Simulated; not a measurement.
SnF4 (I4/mmm), PBEsol+D3BJ, rigid bands: N_c = 1.22e19 cm⁻³ at 300 K and an electron conductivity mass of 0.562 mₑ along x (a = (-2.04, 2.04, 3.95) Å; b = (2.04, -2.04, 3.95) Å; c = (2.04, 2.04, -3.95) Å).

Problem. For 1e17 electrons per cm³ at 300 K, place the Fermi level, estimate the Seebeck coefficient of a parabolic band with constant τ, and give mobility and conductivity for τ = 5 fs.

Solution. The level lies k_BT ln(N_c/n) = 0.124 eV below the conduction-band minimum. S ≈ −(k_B/e)[ln(N_c/n) + 5/2] = -629 μV/K, against -624 μV/K from the full bands (mean over directions). μ = eτ/m = 15.6 cm²/(V·s) and σ = neμ = 0.251 S/cm. τ is assumed, not computed.

Band transport and this doping are assumed; polarons and phonon drag are left out. Spin-orbit coupling is left out. Geometry: cell and atoms relaxed with PBEsol+D3(BJ).

Formula and space group known from diffraction (Crystallography Open Database), not checked to be the room-temperature form: SnF4 (I4/mmm).
